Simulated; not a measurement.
Consider Lu in the hcp (Mg type) structure (space group P6_3/mmc, No. 194; a = 3.507 Å, c = 5.462 Å).

(Cell as relaxed with PBE.)

Levels (PAW): PBE (420 eV, without spin-orbit coupling); PBEsol (420 eV, no spin-orbit coupling).

Each level relaxes its own structure.

```
base                      PBE    PBEsol
-------------------  --------  --------
volume per atom      29.09 Å³  27.49 Å³
lattice parameter a   3.507 Å   3.445 Å
band gap                 zero      zero
```

It is then changed as follows: Hf takes the place of Lu on all its sites, then cell and atoms are relaxed.

```json
[
 {"quantity": "lattice parameter a", "PBE": "3.204 Å", "PBEsol": "[?]"},
 {"quantity": "c/a ratio", "PBE": "1.582", "PBEsol": "[?]"},
 {"quantity": "band gap", "PBE": "zero", "PBEsol": "[?]"}
]
```

Task: What does PBEsol give?

Result: 
- lattice parameter a, PBEsol: 3.159 Å
- c/a ratio, PBEsol: 1.583
- band gap, PBEsol: zero

PBE's lattice parameter a lies 0.045 Å above PBEsol's (1.4 %); the two agree on the band gap. Neither level is exact; PBEsol is the comparison here, not a measurement.

Whether these cells are dynamically stable was not tested. The final runs are not spin-polarised.
